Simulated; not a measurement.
Consider a (001) superlattice of 4 double layers of GaAs and 10 of InAs (both in the zinc blende type), in-plane lattice that of GaAs; the cell holds Ga4As14In10. The cell is hypothetical: InAs this thick on GaAs would in practice relax through islands or dislocations.

Levels used, each named beside its values: PBE (plane waves to 420 eV, PAW); r2SCAN (plane waves to 500 eV, PAW). Geometries and values that name no level are of the first. Spin–orbit coupling is left out; PBE and r2SCAN gaps of such semiconductors are too small against experiment. Its k-point mesh 8×8×1, Fermi–Dirac width 0.01 eV.

Task: Predict its period and gap.

Result: The period is 44.67 Å and the in-plane lattice vector comes out as 4.064 Å. The strain of bulk InAs held on this lattice, in plane and along the normal is -7.10 %, then +7.24 % and the PBE gap of the superlattice over the mesh and listed points off it is under 0.05 eV. The r2SCAN gap of the superlattice over the mesh and listed points off it comes out as under 0.05 eV. A gap that closes at these levels doesn't show that the superlattice would really be metallic.
